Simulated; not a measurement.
(Sr,Ba)O: Ba3SrO4

A 16-atom cell of (Sr,Ba)O started in the rock salt structure, site fractions Sr 0.250, Ba 0.750, short-range order -0.11 among the nearest mixed sites of the first mixed sublattice (0 is random, a negative value favours unlike neighbours), space group Cmmm at the end, an ordered arrangement that its symmetry holds.

All values below come from PBE (plane waves to 420 eV, PAW). Scalar-relativistic, without spin–orbit coupling; PBE gaps are too small against experiment. Its k-point mesh 4×4×4, Fermi–Dirac width 0.01 eV.

* **volume per atom**: 20.63 Å³
* **Ba–O bonds (within 1.22 times the sum of covalent radii)**: 2.761 Å on average, from 2.743 to 2.799 (36)
* **O–Sr bonds (within 1.22 times the sum of covalent radii)**: 2.691 Å on average, from 2.685 to 2.694 (12)
* **PBE gap over the mesh and listed points off it**: 2.16 eV

```yaml
crystal:
  lattice:
    - [0.00743, 5.48652, 5.48382]
    - [5.48652, 0.00743, 5.48382]
    - [5.49395, 5.49395, 0.00000]
  atoms:
    - { symbol: Ba, position: [0.00000, 0.00000, 0.00000] }
    - { symbol: Ba, position: [0.00000, 0.00000, 0.50000] }
    - { symbol: Sr, position: [0.00000, 0.50000, 0.00000] }
    - { symbol: Ba, position: [0.00000, 0.50000, 0.50000] }
    - { symbol: Sr, position: [0.50000, 0.00000, 0.00000] }
    - { symbol: Ba, position: [0.50000, 0.00000, 0.50000] }
    - { symbol: Ba, position: [0.50000, 0.50000, 0.00000] }
    - { symbol: Ba, position: [0.50000, 0.50000, 0.50000] }
    - { symbol: O, position: [0.25000, 0.25000, 0.24100] }
    - { symbol: O, position: [0.25000, 0.25000, 0.75900] }
    - { symbol: O, position: [0.25518, 0.75518, 0.24482] }
    - { symbol: O, position: [0.24482, 0.74482, 0.75518] }
    - { symbol: O, position: [0.75518, 0.25518, 0.24482] }
    - { symbol: O, position: [0.74482, 0.24482, 0.75518] }
    - { symbol: O, position: [0.75000, 0.75000, 0.24100] }
    - { symbol: O, position: [0.75000, 0.75000, 0.75900] }
```
